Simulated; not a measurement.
Consider interstitial O in TiSi2 (Cmcm), neutral cell. All values below come from PBE, PAW (plane waves to 420 eV).

72-site cell at the relaxed PBE lattice, a 2×1×2 k-point mesh shifted by half a step along a and c, smearing 0.10 eV, spin-restricted, no finite-size correction. No zero-point or tunnelling terms. Sites that were not tried may lie lower. The start lies 0.19 eV above the lowest site run (PBE).

Barriers: single points on a 3×2×4 k-point mesh shifted by half a step at the bands' geometries.

Relaxed starting cell (atoms counted from 1):

```
CELL_PARAMETERS angstrom
     10.64298     0.00000     0.00000
      0.00000    13.56109     0.00000
      0.00000     0.00000     7.16032
ATOMIC_POSITIONS crystal
  Ti 0.16723 0.60314 0.37437
  Ti 0.16723 0.60314 0.87397
  Ti 0.50030 0.60168 0.37387
  Ti 0.50030 0.60168 0.87445
  Ti 0.83387 0.60212 0.37464
  Ti 0.83387 0.60212 0.87369
  Ti 0.99467 0.89589 0.12419
  Ti 0.99985 0.89744 0.62422
  Ti 0.33572 0.89579 0.12417
  Ti 0.33351 0.89603 0.62417
  Ti 0.66443 0.89301 0.12416
  Ti 0.66247 0.89376 0.62416
  Si 0.16884 0.94249 0.37160
  Si 0.16885 0.94250 0.87673
  Si 0.49948 0.94015 0.37382
  Si 0.49948 0.94015 0.87450
  Si 0.82437 0.93226 0.38221
  Si 0.82435 0.93225 0.86614
  Si 0.00088 0.55982 0.12417
  Si 0.00048 0.55962 0.62417
  Si 0.33358 0.55966 0.12417
  Si 0.33371 0.55957 0.62417
  Si 0.66761 0.55874 0.12417
  Si 0.66738 0.55875 0.62417
  Si 0.00015 0.75000 0.37403
  Si 0.00015 0.75000 0.87435
  Si 0.33337 0.74929 0.37423
  Si 0.33337 0.74929 0.87412
  Si 0.66630 0.74759 0.37506
  Si 0.66630 0.74759 0.87328
  Si 0.16759 0.74954 0.12418
  Si 0.16708 0.74997 0.62417
  Si 0.49956 0.74780 0.12416
  Si 0.49958 0.74755 0.62417
  Si 0.83341 0.74757 0.12418
  Si 0.83313 0.74844 0.62417
  Ti 0.00961 0.10447 0.37908
  Ti 0.00965 0.10447 0.86922
  Ti 0.33977 0.10498 0.37612
  Ti 0.33976 0.10498 0.87218
  Ti 0.66416 0.10444 0.38454
  Ti 0.66414 0.10444 0.86379
  Ti 0.16925 0.39891 0.12417
  Ti 0.16834 0.39913 0.62417
  Ti 0.50139 0.39864 0.12417
  Ti 0.50152 0.39937 0.62416
  Ti 0.83399 0.39791 0.12417
  Ti 0.83497 0.39779 0.62416
  Si 0.00142 0.44157 0.37414
  Si 0.00142 0.44157 0.87420
  Si 0.33477 0.44172 0.37419
  Si 0.33477 0.44172 0.87414
  Si 0.66825 0.44096 0.37407
  Si 0.66825 0.44096 0.87426
  Si 0.18535 0.06286 0.12416
  Si 0.17386 0.05953 0.62415
  Si 0.50285 0.05832 0.12416
  Si 0.49927 0.05627 0.62415
  Si 0.79679 0.05599 0.12416
  Si 0.83528 0.05585 0.62417
  Si 0.17050 0.25198 0.37563
  Si 0.17051 0.25199 0.87269
  Si 0.50226 0.25277 0.37481
  Si 0.50226 0.25277 0.87351
  Si 0.83594 0.24892 0.37248
  Si 0.83595 0.24891 0.87584
  Si 0.00500 0.25498 0.12416
  Si 0.00191 0.25121 0.62416
  Si 0.33635 0.25150 0.12416
  Si 0.33605 0.25203 0.62416
  Si 0.66849 0.25124 0.12416
  Si 0.66920 0.25233 0.62417
  O  0.95249 0.04767 0.12415
```

End state 1 differs by these moves (Å; atoms that move under 0.08 Å are left out):

```tsv
atom	element	Δx	Δy	Δz
13	Si	0.01	-0.10	0.03
14	Si	0.01	-0.10	-0.03
17	Si	0.11	0.13	-0.08
18	Si	0.11	0.13	0.08
37	Ti	-0.05	-0.07	0.12
38	Ti	-0.05	-0.07	-0.12
41	Ti	0.05	0.00	-0.08
42	Ti	0.05	0.00	0.08
55	Si	-0.13	-0.20	0.00
59	Si	0.39	0.05	0.00
65	Si	-0.07	0.09	0.09
66	Si	-0.07	0.09	-0.09
67	Si	-0.09	0.19	0.00
73	O	0.14	1.32	0.00
```

What is the computed forward and backward barriers to end state 1 (PBE, PAW)?

forward 0.57 eV, backward 0.76 eV; at the saddle point atom 73 has neighbours Si at 1.66; 2 Ti at 2.02 Å. The saddle point's order was not checked, and it lies on a symmetry element of the cell, where a band can be held.
